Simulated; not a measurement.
# HgTe: thickness series

The reference is HgTe in the zinc blende structure (space group F-43m, No. 216; a = 6.651 Å). Axes: x, y, z lie along the cube axes.

Free-standing slabs (2 atom(s) a layer) normal to [110] with 15 Å of vacuum; in-plane cell held at bulk.

Level of theory: Kohn–Sham DFT with the PBE functional, run with PAW and 420 eV plane waves, scalar-relativistic without spin-orbit coupling.

Notes on the quantities. excess energy per area of both faces: slab less bulk energy over the cell's area: twice a surface energy; uncertain by up to 0.07 J/m².

```tsv
change	gap character	excess energy per area of both faces	thickness between the outermost nuclei
1 layer	direct at U	–	–
2 layers	direct at Γ	0.15 J/m²	2.83 Å
3 layers	direct at Γ	0.25 J/m²	5.05 Å
4 layers	direct at Γ	0.20 J/m²	7.59 Å
5 layers	direct at Γ	?	9.80 Å
6 layers	direct at Γ	0.2 J/m²	12.22 Å
7 layers	direct at Γ	0.2 J/m²	14.53 Å
```

Task: Fill in the withheld entries from the trend.

Result: 
- 5 layers, excess energy per area of both faces: 0.23 J/m²

Slab and bulk use different k-meshes, which limits the precision of the excess energy. With Hg and Te present, leaving out spin-orbit coupling can change the band edges. Whether these cells are dynamically stable was not tested. All final runs are without spin polarisation. Labels are those of the standard path for the cell's own space group.
